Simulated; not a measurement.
Start of a relaxation of (GaP)6/(ZnS)14 zinc blende (110) superlattice on GaP:

```xyz
40
Lattice="3.8939 0.0000 0.0000 0.0000 5.5049 0.0000 0.0000 0.0000 38.4343" Properties=species:S:1:pos:R:3 pbc="T T T"
Ga     0.0000     0.0000     0.0000
P      1.9469     1.3762     0.0000
Ga     1.9469     2.7525     1.9469
P      0.0000     4.1287     1.9469
Ga     0.0000     0.0000     3.8939
P      1.9469     1.3762     3.8939
Ga     1.9469     2.7525     5.8408
P      0.0000     4.1287     5.8408
Ga     0.0000     0.0000     7.7878
P      1.9469     1.3762     7.7878
Ga     1.9469     2.7525     9.7347
P      0.0000     4.1287     9.7347
Zn     0.0000     0.0000    11.6637
S      1.9469     1.3762    11.6637
Zn     1.9469     2.7525    13.5745
S      0.0000     4.1287    13.5745
Zn     0.0000     0.0000    15.4855
S      1.9469     1.3762    15.4855
Zn     1.9469     2.7525    17.3964
S      0.0000     4.1287    17.3964
Zn     0.0000     0.0000    19.3073
S      1.9469     1.3762    19.3073
Zn     1.9469     2.7525    21.2182
S      0.0000     4.1287    21.2182
Zn     0.0000     0.0000    23.1291
S      1.9469     1.3762    23.1291
Zn     1.9469     2.7525    25.0400
S      0.0000     4.1287    25.0400
Zn     0.0000     0.0000    26.9509
S      1.9469     1.3762    26.9509
Zn     1.9469     2.7525    28.8618
S      0.0000     4.1287    28.8618
Zn     0.0000     0.0000    30.7727
S      1.9469     1.3762    30.7727
Zn     1.9469     2.7525    32.6836
S      0.0000     4.1287    32.6836
Zn     0.0000     0.0000    34.5945
S      1.9469     1.3762    34.5945
Zn     1.9469     2.7525    36.5054
S      0.0000     4.1287    36.5054
```

Calculation: PBE (plane waves to 420 eV, PAW). No spin–orbit coupling. Its k-point mesh 6×5×1, Fermi–Dirac width 0.01 eV.

Held fixed: cell quantities a, b, angles; free forces relaxed under 0.02 eV/Å.

**Question.** What does it relax into, and how much energy is released?

**Answer.** The energy falls by 0.081 eV, and the end has space group Pmn2_1, which the start had and the run cannot lower.

```xyz
40
Lattice="3.8939 0.0000 0.0000 0.0000 5.5049 0.0000 0.0000 0.0000 38.4434" Properties=species:S:1:pos:R:3 pbc="T T T"
Ga     0.0000    -0.0381     0.0541
P      1.9469     1.3084    -0.0147
Ga     1.9469     2.6376     1.9508
P      0.0000     4.0164     1.9404
Ga     0.0000    -0.1059     3.8884
P      1.9469     1.2705     3.9031
Ga     1.9469     2.6465     5.8486
P      0.0000     4.0230     5.8340
Ga     0.0000    -0.1148     7.7862
P      1.9469     1.2639     7.7966
Ga     1.9469     2.7144     9.6829
P      0.0000     4.0608     9.7518
Zn     0.0000    -0.0189    11.6229
S      1.9469     1.3913    11.6748
Zn     1.9469     2.8151    13.5845
S      0.0000     4.1676    13.5955
Zn     0.0000     0.0547    15.5002
S      1.9469     1.4134    15.4894
Zn     1.9469     2.8055    17.4023
S      0.0000     4.1653    17.4083
Zn     0.0000     0.0527    19.3175
S      1.9469     1.4127    19.3134
Zn     1.9469     2.8047    21.2242
S      0.0000     4.1646    21.2264
Zn     0.0000     0.0522    23.1362
S      1.9469     1.4121    23.1344
Zn     1.9469     2.8046    25.0442
S      0.0000     4.1645    25.0460
Zn     0.0000     0.0522    26.9563
S      1.9469     1.4121    26.9541
Zn     1.9469     2.8052    28.8630
S      0.0000     4.1652    28.8670
Zn     0.0000     0.0530    30.7781
S      1.9469     1.4129    30.7721
Zn     1.9469     2.8072    32.6802
S      0.0000     4.1659    32.6910
Zn     0.0000     0.0627    34.5959
S      1.9469     1.4152    34.5849
Zn     1.9469     2.7335    36.5575
S      0.0000     4.1437    36.5056
```
